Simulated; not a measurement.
## Element substitutions in As

The parent structure is As in the A7 type structure (space group R-3m, No. 166; a = 3.746 Å, c = 9.754 Å (hexagonal axes); layered).

Each row replaces one element on all its sites; cell and atoms are relaxed.

Computed with PBEsol-D3(BJ) (plane waves to 420 eV, PAW, no spin-orbit coupling), earlier PAW set.

For the base:

* **Volume per atom**: 19.75 Å³

Task: The aim is a volume per atom between 15.31 Å³ and 16.91 Å³. Which of these changes reaches it?
(A) As → Se
(B) As → P
(C) As → Ir
(D) As → Sb

Result: C, As → Ir. It gives 16.04 Å³; As → P gives 13.83 Å³; As → Se gives 20.94 Å³; As → Sb gives 28.19 Å³. Changes not listed may reach it too

Whether these cells are dynamically stable was not tested. As relaxed here, Ir is a hypothetical phase, not in the database extracts checked. For P in this form, whether it has been made was not checked. All final runs are without spin polarisation. Ir and Se (both to simple cubic, Pm-3m) changed symmetry on relaxing and left the parent's structure type. These are not the structures that P, Se and Ir have at room temperature and ambient pressure.

The program is a first-principles code.
